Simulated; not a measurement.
```yaml
crystal:
  lattice:
    - [11.83443, 0.00000, 0.00000]
    - [-5.91722, 10.24892, 0.00000]
    - [0.00000, 0.00000, 27.93000]
  atoms:
    - { symbol: Se, position: [0.17956, 0.05096, 0.32089] }
    - { symbol: Se, position: [0.25625, 0.35889, 0.32077] }
    - { symbol: Se, position: [0.33333, 0.66667, 0.32097] }
    - { symbol: Se, position: [0.41025, 0.97450, 0.32079] }
    - { symbol: Se, position: [0.48719, 0.28225, 0.32089] }
    - { symbol: Se, position: [0.56425, 0.58975, 0.32079] }
    - { symbol: Se, position: [0.64111, 0.89736, 0.32077] }
    - { symbol: Se, position: [0.71775, 0.20494, 0.32089] }
    - { symbol: Se, position: [0.79506, 0.51281, 0.32089] }
    - { symbol: Se, position: [0.87140, 0.82044, 0.32089] }
    - { symbol: Se, position: [0.94904, 0.12860, 0.32089] }
    - { symbol: Se, position: [0.02550, 0.43575, 0.32079] }
    - { symbol: Se, position: [0.10264, 0.74375, 0.32077] }
    - { symbol: Mo, position: [0.12868, 0.17950, 0.38082] }
    - { symbol: Mo, position: [0.20455, 0.48655, 0.38084] }
    - { symbol: Mo, position: [0.28200, 0.79545, 0.38084] }
    - { symbol: Mo, position: [0.35924, 0.10262, 0.38090] }
    - { symbol: Mo, position: [0.43566, 0.41062, 0.38077] }
    - { symbol: Mo, position: [0.51345, 0.71800, 0.38084] }
    - { symbol: Mo, position: [0.58938, 0.02504, 0.38077] }
    - { symbol: Mo, position: [0.66667, 0.33333, 0.38088] }
    - { symbol: Mo, position: [0.74337, 0.64076, 0.38090] }
    - { symbol: Mo, position: [0.82050, 0.94918, 0.38082] }
    - { symbol: Mo, position: [0.89738, 0.25663, 0.38090] }
    - { symbol: Mo, position: [0.97496, 0.56434, 0.38077] }
    - { symbol: Mo, position: [0.05082, 0.87132, 0.38082] }
    - { symbol: Se, position: [0.17938, 0.05023, 0.44062] }
    - { symbol: Se, position: [0.25624, 0.35872, 0.44097] }
    - { symbol: Se, position: [0.33333, 0.66667, 0.44008] }
    - { symbol: Se, position: [0.41070, 0.97468, 0.44102] }
    - { symbol: Se, position: [0.48709, 0.28316, 0.44062] }
    - { symbol: Se, position: [0.56397, 0.58930, 0.44102] }
    - { symbol: Se, position: [0.64128, 0.89752, 0.44097] }
    - { symbol: Se, position: [0.71684, 0.20392, 0.44062] }
    - { symbol: Se, position: [0.79608, 0.51291, 0.44062] }
    - { symbol: Se, position: [0.87085, 0.82062, 0.44062] }
    - { symbol: Se, position: [0.94977, 0.12915, 0.44062] }
    - { symbol: Se, position: [0.02532, 0.43603, 0.44102] }
    - { symbol: Se, position: [0.10248, 0.74376, 0.44097] }
    - { symbol: Se, position: [0.94977, 0.82062, 0.55938] }
    - { symbol: Se, position: [0.02532, 0.58930, 0.55898] }
    - { symbol: Se, position: [0.25624, 0.89752, 0.55903] }
    - { symbol: Se, position: [0.87085, 0.05023, 0.55938] }
    - { symbol: Se, position: [0.10248, 0.35872, 0.55903] }
    - { symbol: Se, position: [0.33333, 0.66667, 0.55992] }
    - { symbol: Se, position: [0.56397, 0.97468, 0.55898] }
    - { symbol: Se, position: [0.17938, 0.12915, 0.55938] }
    - { symbol: Se, position: [0.41070, 0.43603, 0.55898] }
    - { symbol: Se, position: [0.64128, 0.74376, 0.55903] }
    - { symbol: Se, position: [0.48709, 0.20392, 0.55938] }
    - { symbol: Se, position: [0.71684, 0.51291, 0.55938] }
    - { symbol: Se, position: [0.79608, 0.28316, 0.55938] }
    - { symbol: Mo, position: [0.89738, 0.64076, 0.61910] }
    - { symbol: Mo, position: [0.97496, 0.41062, 0.61923] }
    - { symbol: Mo, position: [0.20455, 0.71800, 0.61916] }
    - { symbol: Mo, position: [0.82050, 0.87132, 0.61918] }
    - { symbol: Mo, position: [0.05082, 0.17950, 0.61918] }
    - { symbol: Mo, position: [0.28200, 0.48655, 0.61916] }
    - { symbol: Mo, position: [0.51345, 0.79545, 0.61916] }
    - { symbol: Mo, position: [0.12868, 0.94918, 0.61918] }
    - { symbol: Mo, position: [0.35924, 0.25663, 0.61910] }
    - { symbol: Mo, position: [0.58938, 0.56434, 0.61923] }
    - { symbol: Mo, position: [0.43566, 0.02504, 0.61923] }
    - { symbol: Mo, position: [0.66667, 0.33333, 0.61912] }
    - { symbol: Mo, position: [0.74337, 0.10262, 0.61910] }
    - { symbol: Se, position: [0.94904, 0.82044, 0.67911] }
    - { symbol: Se, position: [0.02550, 0.58975, 0.67921] }
    - { symbol: Se, position: [0.25625, 0.89736, 0.67923] }
    - { symbol: Se, position: [0.87140, 0.05096, 0.67911] }
    - { symbol: Se, position: [0.10264, 0.35889, 0.67923] }
    - { symbol: Se, position: [0.33333, 0.66667, 0.67903] }
    - { symbol: Se, position: [0.56425, 0.97450, 0.67921] }
    - { symbol: Se, position: [0.17956, 0.12860, 0.67911] }
    - { symbol: Se, position: [0.41025, 0.43575, 0.67921] }
    - { symbol: Se, position: [0.64111, 0.74375, 0.67923] }
    - { symbol: Se, position: [0.48719, 0.20494, 0.67911] }
    - { symbol: Se, position: [0.71775, 0.51281, 0.67911] }
    - { symbol: Se, position: [0.79506, 0.28225, 0.67911] }
```

Method: PBE+D3(BJ) (plane waves to 420 eV, PAW). Scalar-relativistic, without spin–orbit coupling; the runs are not spin-polarised; PBE gaps are too small against experiment. Its k-point mesh 3×3×1, Fermi–Dirac width 0.01 eV. A dipole correction is on.

Q: Name the layers and their stacking, and give its binding and gap.

A: 2 layers of MoSe2, twisted by 32.2° from the antiparallel setting (MoSe2 trigonal-prismatic (1H)).
The step of the vacuum level across the stack (top less bottom) is 0.00 eV and the interaction energy of the frozen layers is -27.9 meV/Å². The interaction energy without the D3 term at this geometry comes out as +6.1 meV/Å². The PBE gap over the mesh and listed points off it comes out as 1.40 eV. The valence and conduction edges under the vacuum level of the lower face is 5.18 and 3.79 eV.
